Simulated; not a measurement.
Here is the system:

```
BeZrSi
1.0
    3.71676     0.00000     0.00000
   -1.85838     3.21881     0.00000
    0.00000     0.00000     7.13791
Zr Be Si
2 2 2
Direct
  0.00000   0.00000   0.50000
  0.00000   0.00000   0.00000
  0.66667   0.33333   0.75000
  0.33333   0.66667   0.25000
  0.66667   0.33333   0.25000
  0.33333   0.66667   0.75000
```

All values below come from PBEsol, DFPT electron-phonon coupling, linearised Boltzmann equation (plane waves, PAW, scalar-relativistic). Geometry: relaxed with this functional, without spin-orbit coupling.

Estimate the phonon-limited resistivity at 300 K, by direction if it differs.

15.3 (x), 15.3 (y), 14.5 (z) μΩ·cm.

A metal at this level (no band gap). Only scattering by harmonic phonons is included (no impurities, grain boundaries, electron-electron scattering or thermal expansion). Spin-orbit coupling is left out. Halving the electron mesh (28x28x12) moves the resistivity by up to 11 % at 300 K. Smearing 0.20 eV; phonons on a 4x4x2 q mesh, which this run doesn't test.

Computed structure with no diffraction record at hand here (it may be known, metastable or hypothetical): BeZrSi (P6_3/mmc).
